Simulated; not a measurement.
The complex W vacancy + Cr on the W site in bcc W (the W site; W 2.76 Å away) and its isolated parts, neutral cells.

All values below come from PBE, PAW (plane waves to 420 eV). Details: 54-site cell; 4×4×4 shifted k-points; no spin–orbit coupling; no Hubbard U; energies good to tenths of an eV; the relaxation kept the symmetry of the starting site.

```json
[
 {"defect": "W vacancy", "charge": "0", "E_f, elements as references (eV)": "3.11"},
 {"defect": "Cr on the W site", "charge": "0", "E_f, elements as references (eV)": "0.37"}
]
```

Task: Is the complex bound, and by how much?

Result: The complex has E_f = 3.55 eV: 3.11 + 0.37 − (3.55) = -0.07 eV, within the error of this cell, so no clear binding.
